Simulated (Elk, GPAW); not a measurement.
A GPAW input for a self-consistent single point of NiAl (P1, 2 atoms in the cell) (DFT PBE, plane waves, GPAW PAW datasets PBE (gpaw-data 1.0.1)):

```python
from ase import Atoms
from ase.units import GPa
from gpaw import GPAW

atoms = Atoms(['Al', 'Ni'],
              cell=[[2.909941, 0.000000, 0.000000],
                    [0.000000, 2.909941, 0.000000],
                    [0.000000, 0.000000, 2.909941]],
              scaled_positions=[[0.496351, 0.499273, 0.489199],
                                [0.003649, 0.000727, 0.010801]],
              pbc=True)

calc = GPAW(mode={'name': 'pw', 'ecut': 800},
            xc='PBE',
            kpts={'size': (8, 8, 8), 'gamma': True},
            occupations={'name': 'methfessel-paxton', 'width': 0.1, 'order': 0},
            nbands=-10,
            symmetry={'symmorphic': False, 'tolerance': 0.0005},
            maxiter=150)

atoms.calc = calc

energy = atoms.get_potential_energy()
print('Energy (eV):', round(energy, 6))
forces = atoms.get_forces()
print('Forces (eV/Ang):')
print(forces.round(5))
stress = atoms.get_stress()
print('Stress (GPa, Voigt):', (stress / GPa).round(4))
```

Question: Give the Elk input for the same structure, mesh, smearing and functional.

Answer: This is the input that was run; spellings and numerical settings could be chosen otherwise.

```
tasks
  0

xctype
  20

tforce
  .true.

rgkmax
  7.5

gmaxvr
  18.0

lmaxapw
  10

lmaxo
  8

nxlo
  2

lorbcnd
  .true.

lradstp
  2

nrmtscf
  2.0

rmtscf
  0.97

lmaxi
  4

stype
  0

swidth
  0.00367493

scale
  1.889726125

avec
    2.9099410000    0.0000000000    0.0000000000
    0.0000000000    2.9099410000    0.0000000000
    0.0000000000    0.0000000000    2.9099410000

atoms
  2   : nspecies
  'Al.in'   : spfname
  1   : natoms; atposl, bfcmt below
  0.4963510000  0.4992730000  0.4891990000    0.0 0.0 0.0
  'Ni.in'   : spfname
  1   : natoms; atposl, bfcmt below
  0.0036490000  0.0007270000  0.0108010000    0.0 0.0 0.0

ngridk
  8 8 8
```

Basis, cutoffs, solver keys and any potentials are the target program's own. This input uses DFT, PBE, all-electron FP-LAPW, Elk's shipped species files, APW+lo basis with extra local orbitals.

The starting cell has typed, rounded lattice constants, without a prior relaxation at this level. Its lattice was rescaled by a random factor within 2.5 % of one. For this run, on top of that: atoms moved at random.
